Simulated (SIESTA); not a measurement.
A relaxation of cell and atoms of GeO2 (P4_2/mnm, 6 atoms in the cell) with SIESTA.

Method: SIESTA with GGA PBE, numerical atomic orbitals DZP, PseudoDojo PBE standard norm-conserving potentials (rewritten from UPF to PSML).

```yaml
crystal:
  lattice:
    - [4.38948, 0.00000, 0.00000]
    - [0.00000, 4.38948, 0.00000]
    - [0.00000, 0.00000, 2.86155]
  atoms:
    - { symbol: Ge, position: [0.50000, 0.50000, 0.50000] }
    - { symbol: Ge, position: [0.00000, 0.00000, 0.00000] }
    - { symbol: O, position: [0.69423, 0.69423, 0.00000] }
    - { symbol: O, position: [0.30577, 0.30577, 0.00000] }
    - { symbol: O, position: [0.80577, 0.19423, 0.50000] }
    - { symbol: O, position: [0.19423, 0.80577, 0.50000] }
```

Reference input (self-consistent single point, DFT, GGA PBE, numerical atomic orbitals DZP, PseudoDojo PBE standard norm-conserving potentials (rewritten from UPF to PSML)): XC.functional = GGA; XC.authors = PBE; potentials = PseudoDojo PBE standard; PAO.BasisSize = DZP; PAO.EnergyShift = 0.01 Ry; MeshCutoff = 350 Ry; kgrid.MonkhorstPack = 7 7 10; OccupationFunction = FD; ElectronicTemperature = 0.05 eV; MaxSCFIterations = 150; SCF.Mixer.Method = Broyden; SCF.Mixer.Weight = 0.1. This run's input differs from it in these lines:

```diff
@@ -45,2 +45,7 @@
 Diag.ParallelOverK           true
+MD.TypeOfRun                 FIRE
+MD.Steps                     40
+MD.MaxForceTol               0.02 eV/Ang
+MD.VariableCell              true
+MD.MaxStressTol              0.05 GPa
 WriteForces                  true
```

Output (repeated stretches shortened):

```
        iscf     Eharris(eV)        E_KS(eV)     FreeEng(eV)     dDmax    Ef(eV) dHmax(eV)
   scf:    1    -6629.561689    -6652.159820    -6652.159820  1.703107 -5.439694  6.879837
   scf:    2    -6656.034104    -6654.179458    -6654.179458  0.041637 -5.759964  5.644238
   scf:    3    -6658.030506    -6656.946367    -6656.946367  0.160732 -4.652354  1.493954
   scf:    4    -6657.003821    -6656.983147    -6656.983147  0.040481 -4.823609  0.844522
   scf:    5    -6657.013995    -6657.003648    -6657.003648  0.031358 -4.822808  0.042273
   scf:    6    -6657.004067    -6657.004020    -6657.004020  0.002515 -4.814196  0.023900
   scf:    7    -6657.003929    -6657.004024    -6657.004024  0.001948 -4.814188  0.021968
   scf:    8    -6657.004095    -6657.004064    -6657.004064  0.000556 -4.811883  0.008135
   scf:    9    -6657.004078    -6657.004073    -6657.004073  0.000312 -4.812629  0.000893
   scf:   10    -6657.004073    -6657.004073    -6657.004073  0.000065 -4.812354  0.000217
SCF Convergence by DM+H criterion
max |DM_out - DM_in|         :     0.0000653832
max |H_out - H_in|      (eV) :     0.0002174523
SCF cycle converged after 10 iterations

Using DM_out to compute the final energy and forces

siesta: E_KS(eV) =            -6657.0041

siesta: E_KS - E_eggbox =     -6657.0041

siesta: Atomic forces (eV/Ang):
     1   -0.000000   -0.000000    0.000000
   [... lines left out ...]
siesta: Pressure (static):        238.22983016  kBar
siesta: Pressure (total):        238.22983016  kBar
No target stress found, assuming hydrostatic MD.TargetPressure.
Target stress (kBar)
outcell: Cell volume (Ang**3)        :     60.3745
        iscf     Eharris(eV)        E_KS(eV)     FreeEng(eV)     dDmax    Ef(eV) dHmax(eV)
siesta: Pressure (static):          0.28422345  kBar
siesta: Pressure (total):          0.28422345  kBar
outcell: Cell volume (Ang**3)        :     60.3745
siesta: FreeEng =     -6657.363092
   [... lines left out ...]
              2.005   2.004   2.002   2.004   2.005   0.019   0.055   0.059

              0.055   0.123

Species: O
Atom  Qatom  Qorb
               2s      2s      2py     2pz     2px     2py     2pz     2px
               3Pdxy   3Pdyz   3Pdz2   3Pdxz   3Pdx2-y2
   3  6.523   1.713   0.027   1.752   1.541   1.752  -0.116  -0.063  -0.116
              0.006   0.008   0.006   0.008   0.005
   4  6.523   1.713   0.027   1.752   1.541   1.752  -0.116  -0.063  -0.116
   [... 5 lines left out ...]

mulliken: Qtot =       52.000

Mulliken Atomic Populations:
Atom #   charge [q] valence [e]  Species
     1     1.045455   12.954545  Ge
     2     1.045461   12.954539  Ge
     3    -0.522715    6.522715  O
     4    -0.522713    6.522713  O
     5    -0.522744    6.522744  O
     6    -0.522744    6.522744  O
 Total    -0.000000
```

The relaxation ended unconverged. 

The starting cell comes from a database of computed structures (which also holds hypothetical and non-ambient phases and stackings), without a prior relaxation at this level. Its lattice was rescaled by a random factor within 2.5 % of one. Values carry the incompleteness of an atom-centred basis.

Cost on one core of a shared machine: roughly 10 min.
